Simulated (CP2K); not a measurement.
Input and output of a self-consistent single point for ZrSiS (P4/nmm, 6 atoms in the cell) (CP2K).

Computed with PBEsol, GPW, DZVP-MOLOPT-PBE-GTH basis, GTH-PBE potentials (POTENTIAL_UZH) run with CP2K.

The change in words: lattice scaled by 0.98. Reference geometry:
```yaml
crystal:
  lattice:
    - [3.55425, 0.00000, 0.00000]
    - [0.00000, 3.55425, 0.00000]
    - [0.00000, 0.00000, 8.11759]
  atoms:
    - { symbol: Zr, position: [0.00000, 0.50000, 0.73083] }
    - { symbol: Zr, position: [0.50000, 0.00000, 0.26917] }
    - { symbol: Si, position: [0.00000, 0.00000, 0.00000] }
    - { symbol: Si, position: [0.50000, 0.50000, 0.00000] }
    - { symbol: S, position: [0.50000, 0.00000, 0.62254] }
    - { symbol: S, position: [0.00000, 0.50000, 0.37746] }
```

Reference input (self-consistent single point, DFT PBEsol, GPW, DZVP-MOLOPT-PBE-GTH basis, GTH-PBE potentials (POTENTIAL_UZH)): CUTOFF = 500 Ry; REL_CUTOFF = 40 Ry; SMEAR/METHOD = FERMI_DIRAC; ELECTRONIC_TEMPERATURE = 1160.45 K; KPOINTS/SCHEME = MONKHORST-PACK 6 6 3; GAMMA_CENTERED = T; XC_FUNCTIONAL = PBE:PBESOL; Zr/BASIS_SET = DZVP-MOLOPT-PBE-GTH-q12; Zr/POTENTIAL = GTH-PBE-q12; Si/BASIS_SET = DZVP-MOLOPT-PBE-GTH-q4; Si/POTENTIAL = GTH-PBE-q4; S/BASIS_SET = DZVP-MOLOPT-PBE-GTH-q6. This run's input differs from it in these lines:

```diff
@@ -66,5 +66,5 @@
     &CELL
-      A 3.55425000 0.00000000 0.00000000
-      B 0.00000000 3.55425000 0.00000000
-      C 0.00000000 0.00000000 8.11759000
+      A 3.48316500 0.00000000 0.00000000
+      B 0.00000000 3.48316500 0.00000000
+      C 0.00000000 0.00000000 7.95523800
       PERIODIC XYZ
```

Log, with long lists cut:

```
 SCF WAVEFUNCTION OPTIMIZATION

  Step     Update method      Time    Convergence         Total energy    Change
     1 NoMix/Diag. 0.30E+00      -     1.26460009      -123.0112781519 -1.23E+02
     2 Broy./Diag. 0.30E+00      -     0.04442874      -122.5111552231  5.00E-01
     3 Broy./Diag. 0.30E+00      -     0.01960137      -122.0177513332  4.93E-01
     4 Broy./Diag. 0.30E+00      -     0.01323268      -121.7003856417  3.17E-01
     5 Broy./Diag. 0.30E+00      -     0.00203274      -121.6716883345  2.87E-02
     6 Broy./Diag. 0.30E+00      -     0.00096334      -121.6635758819  8.11E-03
   [... 5 lines left out ...]
    12 Broy./Diag. 0.30E+00      -     0.00000085      -121.6721074187  1.84E-05
    13 Broy./Diag. 0.30E+00      -     0.00000024      -121.6721103326 -2.91E-06
    14 Broy./Diag. 0.30E+00      -     0.00000014      -121.6721126594 -2.33E-06
    15 Broy./Diag. 0.30E+00      -     5.6703E-09      -121.6721132759 -6.17E-07
  *** SCF run converged in    15 steps ***

  Overlap energy of the core charge distribution:               0.00000000000210
  Self energy of the core charge distribution:               -239.20318395571402
  Core Hamiltonian energy:                                     53.41595983262798
  Hartree energy:                                              82.97483439181740
  Exchange-correlation energy:                                -18.85865416856414
  Electronic entropic energy:                                  -0.00106937610654
  Fermi energy:                                                 0.41501363917943

  Total energy:                                              -121.67211327591917
  Total energy (extrapolated to T->0):                       -121.67157858786591

   [... lines left out ...]

 STRESS| Analytical stress tensor [bar]
 STRESS|                        x                   y                   z
 STRESS|      x        7.14675711861E+04   1.20150931123E-06   6.48349849168E-07
 STRESS|      y        1.20150931123E-06   7.14675256639E+04  -5.02364692196E-07
 STRESS|      z        6.48349849168E-07  -5.02364692196E-07   6.21861642777E+04
 STRESS| 1/3 Trace                                             6.83737537092E+04
```

The run converged in 15 iterations. Against the reference run the free energy goes up by 12.4 meV/atom, the pressure goes from -2.39 to 6.84 GPa and the largest force goes from 0.055 to 0.242 eV/Å.

The starting cell comes from a database of computed structures (which also holds hypothetical and non-ambient phases and stackings), without a prior relaxation at this level. For this run, on top of that: lattice scaled by 0.98. Values carry the incompleteness of an atom-centred basis. The potentials were made for another functional than the one used. With a pressure of about 7 GPa the cell is away from its equilibrium volume at this level.

Cost on one core of a shared machine: roughly 50 s.
